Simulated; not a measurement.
Cubic perovskite TlCdF3 was calculated with revPBE (plane waves, PAW).

From the output:

```
Crystal: 5 atoms, lattice volume = 94.735 Å³
Basis set: ecut = 520 eV, 2517 PW (Γ), exchange–correlation on 72×72×72 points (8 copies of the dense FFT grid, shifted against one another)
Bands: 33, of which v1, the nominal top of the filled ones, is band 27 counted from 1 (26 counted from 0)
Symmetry: 48 space group operations
Space group: Pm-3m (ITA 221), of the structure as read, at distance tolerance 4.6e-5 Å
k-points: 35 of 512
Functional: x = revpbe(κ = 1.245, μ = 0.2195149727645171), c = pbe(β = 0.06672455060314922)
SCF iter   1: F=—  HF=-22146.644262 eV  |F-HF|=—  |Δ(HF+E_count)|=         —  Δρ=4.74e-3  dr2=1.88e-2
SCF iter   2: F=—  HF=-22146.642745 eV  |F-HF|=—  |Δ(HF+E_count)|=   1.52e-3  Δρ=2.05e-3  dr2=1.51e-3
  ...
SCF iter   7: F=—  HF=-22146.643235 eV  |F-HF|=—  |Δ(HF+E_count)|=   1.00e-5  Δρ=3.08e-6  dr2=8.28e-9
SCF iter   8: F=-22146.643235 eV  HF=-22146.643235 eV  |F-HF|=8.88e-10  |Δ(HF+E_count)|=   3.49e-8  Δρ=6.22e-7  dr2=4.23e-10
SCF 1 converged in 8 iterations: F = -22146.643235 eV  dr2 = 4.23e-10
SCF converged after 8 iterations
Free energy (F): -22146.643235 eV
Internal energy: -22146.643235 eV  (E = F + TS)
E sigma→0 (E₀):  -22146.643235 eV
Fermi energy:    5.977148 eV
--- Forces (eV/Å), atoms counted from 1 ---
  atom   1  Tl    -0.00000000     0.00000000    -0.00000000
  atom   2  Cd     0.00000000    -0.00000000     0.00000000
  atom   3  F     -0.00000000    -0.00000000     0.00000000
  atom   4  F      0.00000000     0.00000000     0.00000000
  atom   5  F      0.00000000     0.00000000     0.00000000
--- Stress (GPa, compression-positive) ---
        0.000127       0.000000       0.000000
       -0.000000       0.000127       0.000000
        0.000000       0.000000       0.000127
  P = ⅓ Tr σ = 0.0001 GPa (0.001 kbar)
```

Write an input file that could have produced this run (the log leaves some choices open).

One answer among several that fit: 
Input:
```yaml
crystal:
  lattice:
    - [4.5586521014, 0.0, 0.0]
    - [0.0, 4.5586521014, 0.0]
    - [0.0, 0.0, 4.5586521014]
  atoms:
    - { symbol: Tl, position: [0.0, 0.0, 0.0] }
    - { symbol: Cd, position: [0.5, 0.5, 0.5] }
    - { symbol: F, position: [0.5, 0.0, 0.5] }
    - { symbol: F, position: [0.0, 0.5, 0.5] }
    - { symbol: F, position: [0.5, 0.5, 0.0] }
basis:
  ecutwfc: 520
  ecutrho_ratio: 4
  xc_grid: 2
kpoints:
  mp_grid: { grid: [8, 8, 8] }
hamiltonian:
  xc: revpbe
  dispersion: none
  pseudopotentials: { kind: paw }
scf:
  occupations: { method: fermi_dirac, width: 0.01 }
  convergence: { dr2_threshold: 0.0000000005 }
output:
  forces: true
  stress: true
  eigenvalues: true
```

The PAW data were made under PBE.

Note: the cell is over a tenth larger than the published one: the level's own overestimate first of all, though another phase or state, or a fault of the published cell, is possible.

It cost about 7 core-seconds (a rough figure) of CPU time.

The program is an electronic-structure code.
